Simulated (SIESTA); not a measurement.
# Short convergence ladders for HfO₂ (I4mm, 3 atoms in the cell)

```yaml
crystal:
  lattice:
    - [0.00000, 2.53238, 2.53238]
    - [2.53238, 0.00000, 2.53238]
    - [2.53238, 2.53238, 0.00000]
  atoms:
    - { symbol: Hf, position: [0.00987, 0.00987, 0.99013] }
    - { symbol: O, position: [0.25000, 0.25000, 0.25000] }
    - { symbol: O, position: [0.75000, 0.75000, 0.75000] }
```

Base method: GGA PBE, numerical atomic orbitals TZP, PseudoDojo PBE standard norm-conserving potentials (rewritten from UPF to PSML) run with SIESTA 5.4.2.

Base settings: XC.functional = GGA; XC.authors = PBE; potentials = PseudoDojo PBE standard; PAO.BasisSize = TZP; PAO.EnergyShift = 0.005 Ry; MeshCutoff = 350 Ry; kgrid.MonkhorstPack = 4 4 4; OccupationFunction = FD; ElectronicTemperature = 232.09 K; MaxSCFIterations = 150.

Core times come from one kind of shared machine, to one figure; runs under 30 s give none. Load on the machine blurs the short runs: the 2 2 2 mesh's ratio, equal to that of 6 6 6, is noise and not its true cost.

**Shifted k-point meshes**

Shifted meshes do not hold Γ, so a gap read on them misses any band edge there.

Only quantities that move along the ladder and can be compared are tabulated.

```csv
kgrid.MonkhorstPack,free energy less the last step's (meV/atom),pressure (GPa),largest difference of a force vector from the last step's (eV/Å),gap on the mesh (eV),core time / last (rough)
2 2 2 shifted by 0.5 0.5 0.5,-28.52,5.40,0.407,5.597,0.06
4 4 4 shifted by 0.5 0.5 0.5,-0.43,5.96,0.007,4.320,–
6 6 6 shifted by 0.5 0.5 0.5,-0.02,5.97,0.000,3.981,0.06
8 8 8 shifted by 0.5 0.5 0.5,0.00,5.97,0.000,3.852,0.1
10 10 10 shifted by 0.5 0.5 0.5,0.00,5.97,0.000,3.790,0.2
12 12 12 shifted by 0.5 0.5 0.5,0.00,5.97,0.000,3.755,0.2
15 15 15 shifted by 0.5 0.5 0.5,0.00,5.97,0.000,3.727,0.5
18 18 18 shifted by 0.5 0.5 0.5,0.00,5.97,0.000,3.712,0.8
20 20 20 shifted by 0.5 0.5 0.5,0.00,5.97,0.000,3.705,1
```

Coarsest kgrid.MonkhorstPack that holds the forces within 0.01 eV/Å of the last step, with all finer ones: 4 4 4 shifted by 0.5 0.5 0.5; the step before is off by 0.41 eV/Å.

Coarsest kgrid.MonkhorstPack that holds the free energy within 5 meV/atom of the last step, with all finer ones: 4 4 4 shifted by 0.5 0.5 0.5; the step before is off by 29 meV/atom.

**The width of Fermi-Dirac smearing**

The mesh stays at the base's, so the ladder's end is converged at best in this setting alone.

Only quantities that move along the ladder and can be compared are tabulated.

| ElectronicTemperature | free energy less the last step's (meV/atom) | pressure (GPa) | largest difference of a force vector from the last step's (eV/Å) | gap on the mesh (eV) |
|---|---|---|---|---|
| 11604.5 K | -166.01 | 11.71 | 0.084 | 3.939 |
| 5802.26 K | -5.95 | 6.35 | 0.006 | 3.696 |
| 2320.9 K | 0.00 | 6.00 | 0.000 | 3.675 |
| 1160.45 K | 0.00 | 6.00 | 0.000 | 3.675 |

Widest ElectronicTemperature that holds the pressure within 0.05 GPa of the last step, with all finer ones: 2320.9 K; the step before is off by 0.35 GPa.

Widest ElectronicTemperature that holds the gap on the mesh within 0.01 eV of the last step, with all finer ones: 2320.9 K; the step before is off by 0.021 eV.

Widest ElectronicTemperature that holds the forces within 0.01 eV/Å of the last step, with all finer ones: 5802.26 K; the step before is off by 0.084 eV/Å.

On the base run: the starting cell has typed, rounded lattice constants, without a prior relaxation at this level. Its lattice was rescaled by up to half a per cent. The crystal is the cubic fluorite phase, not the monoclinic ground state of HfO₂, with the Hf atom moved a little off its site on purpose, which lowers the symmetry to I4mm. Spin-orbit coupling is off. Values carry the incompleteness of an atom-centred basis. In the base run, with a pressure of about 6 GPa the cell is away from its equilibrium volume at this level.
